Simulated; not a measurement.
## BP, response to strain

Take BP in the zinc blende structure (space group F-43m, No. 216; a = 4.548 Å) as the base. Axes: x, y, z lie along the cube axes.

Strains are applied to the cell and any free atomic positions relax; under biaxial strain the out-of-plane vector relaxes too; under stress the whole cell relaxes.

Method: PBE (PAW; 420 eV plane waves; no spin-orbit coupling), earlier PAW set.

Candidates:
(a) biaxial strain +1.63 %, plane normal [001], relaxed out of plane
(b) uniaxial strain ε_zz = −1.31 %
(c) uniaxial stress, 1 GPa tension along z

For the base:

| Quantity | Result |
|---|---|
| Band gap | 1.25 eV |

### Question
Order them by band gap, highest first.

### Answer
(c) uniaxial stress, 1 GPa tension along z (1.22 eV), (b) uniaxial strain ε_zz = −1.31 % (1.03 eV), (a) biaxial strain +1.63 %, plane normal [001], relaxed out of plane (0.94 eV)

Stability under load was not tested beyond the relaxation.
